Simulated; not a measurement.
By hand: formation energy of the neutral V_Si in Si (diamond, Fd-3m)

Subject: the formation energy of the neutral V_Si in Si (diamond, Fd-3m). Reaction: 63 Si (diamond) → cell A.

A: a supercell of 64 sites of Si (diamond, Fd-3m) with one empty Si site amid 4 Si; spin state with PBE: run without spin.

Method: PAW, neutral cells at 0 K with nuclei at rest, on structures from PBE. The program runs with its default PAW set. Other levels take these structures. The lattices are those relaxed with PBE, so at other levels the solids can be strained, which adds to the spread. Larger cells are relaxed from a start prepared with the learned potential CHGNet till forces fall under 0.03 eV/Å, which some starts already meet. A dispersion term (D3(BJ), or D4 for r2SCAN) was computed beside these levels and is taken off wherever the name lacks it. Mesh and cell size may move defect energies by 0.1 eV or more.

Total energies of the cells in eV, at zero smearing width. They compare only within one column; the weights balance every element.

```json
[
 {"cell": "A: Si:V_Si", "atoms": "63", "weight": "+1", "r2SCAN": "-40256.91745", "LDA": "-38340.44527"},
 {"cell": "Si (diamond)", "atoms": "64", "weight": "−63/64", "r2SCAN": "-40900.05066", "LDA": "-38952.79688"}
]
```

r2SCAN: (-40256.91745) − 63/64 × (-40900.05066) = 4.070 eV.

LDA: (-38340.44527) − 63/64 × (-38952.79688) = 3.714 eV.

What follows from the r2SCAN value: With the reservoirs of the reaction as written, and without entropy terms or charged states, the share of sites that hold the defect in equilibrium is exp(−4.07 eV/k_BT) = 3.1×10^-21 at 1000 K.
